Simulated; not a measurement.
Defect migration in zinc-blende ZnTe: interstitial Zn, charge state +2. Level of theory: PBE, PAW (plane waves to 420 eV).

Settings: 64 host sites, the relaxed PBE lattice, one k-point at (0.250, 0.250, 0.250), smearing 0.01 eV, spin-restricted, no image-charge correction. Static, classical nuclei. Spin-orbit coupling is left out. The charge state is imposed; whether it is stable for some Fermi level was not computed. Sites that were not tried may lie lower.

Barriers: single points on a 2×2×2 k-point mesh shifted by half a step at the bands' geometries.

Relaxed starting cell (atoms counted from 1):

```
CELL_PARAMETERS angstrom
     12.36000     0.00000     0.00000
      0.00000    12.36000     0.00000
      0.00000     0.00000    12.36000
ATOMIC_POSITIONS crystal
  Zn 0.99733 0.99782 0.99787
  Zn 0.98636 0.98687 0.51051
  Zn 0.98623 0.51050 0.98686
  Zn 0.99769 0.50010 0.50012
  Zn 0.50991 0.98679 0.98688
  Zn 0.49957 0.99828 0.50016
  Zn 0.49957 0.50011 0.99834
  Zn 0.50942 0.50990 0.50996
  Te 0.12245 0.12294 0.37559
  Te 0.12263 0.12316 0.87412
  Te 0.12301 0.62492 0.37573
  Te 0.12540 0.62525 0.87349
  Te 0.62433 0.12364 0.37574
  Te 0.62474 0.12589 0.87350
  Te 0.62497 0.62558 0.37304
  Te 0.62421 0.62470 0.87432
  Zn 0.99052 0.24912 0.24912
  Zn 0.00025 0.24875 0.74873
  Zn 0.00018 0.74869 0.24882
  Zn 0.99804 0.74910 0.74925
  Zn 0.50637 0.24888 0.24891
  Zn 0.49742 0.24931 0.74933
  Zn 0.49741 0.74925 0.24935
  Zn 0.49958 0.74914 0.74922
  Te 0.12237 0.37569 0.12295
  Te 0.12302 0.37567 0.62491
  Te 0.12257 0.87399 0.12316
  Te 0.12534 0.87337 0.62534
  Te 0.62435 0.37571 0.12369
  Te 0.62497 0.37301 0.62563
  Te 0.62478 0.87342 0.12598
  Te 0.62419 0.87429 0.62479
  Zn 0.24869 0.99096 0.24927
  Zn 0.24820 0.00082 0.74870
  Zn 0.24827 0.50693 0.24895
  Zn 0.24877 0.49798 0.74924
  Zn 0.74813 0.00076 0.24891
  Zn 0.74855 0.99856 0.74916
  Zn 0.74869 0.49796 0.24946
  Zn 0.74861 0.50012 0.74916
  Te 0.37506 0.12287 0.12302
  Te 0.37512 0.12365 0.62491
  Te 0.37510 0.62485 0.12368
  Te 0.37255 0.62552 0.62562
  Te 0.87334 0.12302 0.12307
  Te 0.87284 0.12591 0.62535
  Te 0.87279 0.62526 0.12597
  Te 0.87381 0.62479 0.62483
  Zn 0.24877 0.24921 0.99117
  Zn 0.24831 0.24890 0.50695
  Zn 0.24827 0.74867 0.00086
  Zn 0.24877 0.74916 0.49807
  Zn 0.74810 0.24884 0.00083
  Zn 0.74870 0.24937 0.49803
  Zn 0.74853 0.74909 0.99861
  Zn 0.74857 0.74909 0.50020
  Te 0.37641 0.37696 0.37701
  Te 0.37517 0.37574 0.87417
  Te 0.37517 0.87407 0.37582
  Te 0.37128 0.87309 0.87308
  Te 0.87369 0.37560 0.37569
  Te 0.87253 0.37187 0.87310
  Te 0.87252 0.87302 0.37200
  Te 0.87328 0.87387 0.87392
  Zn 0.24960 0.25016 0.24997
```
Cell charge +2.

End state 1 differs by these moves (Å; atoms that move under 0.08 Å are left out):

```json
[
 {"atom": "1", "element": "Zn", "Δx": "0.02", "Δy": "0.02", "Δz": "-0.08"},
 {"atom": "2", "element": "Zn", "Δx": "0.16", "Δy": "0.16", "Δz": "-0.04"},
 {"atom": "3", "element": "Zn", "Δx": "0.16", "Δy": "-0.14", "Δz": "0.17"},
 {"atom": "5", "element": "Zn", "Δx": "-0.14", "Δy": "0.16", "Δz": "0.17"},
 {"atom": "8", "element": "Zn", "Δx": "-0.12", "Δy": "-0.12", "Δz": "-0.12"},
 {"atom": "9", "element": "Te", "Δx": "0.06", "Δy": "0.06", "Δz": "0.02"},
 {"atom": "17", "element": "Zn", "Δx": "0.11", "Δy": "0.11", "Δz": "0.00"},
 {"atom": "19", "element": "Zn", "Δx": "-0.01", "Δy": "-0.08", "Δz": "0.00"},
 {"atom": "21", "element": "Zn", "Δx": "-0.09", "Δy": "0.00", "Δz": "0.01"},
 {"atom": "33", "element": "Zn", "Δx": "0.11", "Δy": "0.11", "Δz": "0.00"},
 {"atom": "35", "element": "Zn", "Δx": "0.00", "Δy": "-0.09", "Δz": "0.01"},
 {"atom": "37", "element": "Zn", "Δx": "-0.08", "Δy": "-0.01", "Δz": "0.00"},
 {"atom": "49", "element": "Zn", "Δx": "0.02", "Δy": "0.02", "Δz": "0.09"},
 {"atom": "50", "element": "Zn", "Δx": "0.15", "Δy": "0.15", "Δz": "0.04"},
 {"atom": "51", "element": "Zn", "Δx": "0.16", "Δy": "-0.14", "Δz": "-0.17"},
 {"atom": "53", "element": "Zn", "Δx": "-0.14", "Δy": "0.16", "Δz": "-0.17"},
 {"atom": "56", "element": "Zn", "Δx": "-0.13", "Δy": "-0.13", "Δz": "0.12"},
 {"atom": "65", "element": "Zn", "Δx": "-3.08", "Δy": "-3.08", "Δz": "0.00"}
]
```

Question: What forward and backward barriers to end state 1 does PBE, PAW give?

Answer: forward 0.39 eV, backward 0.39 eV; at the saddle point atom 65 has neighbours Te at 2.98, 2 Te at 3.00, 2 Te at 3.16, Te at 3.19; 2 Zn at 2.78, Zn at 2.79, Zn at 2.92 Å. The saddle point's order was not checked, and it lies on a symmetry element of the cell, where a band can be held.
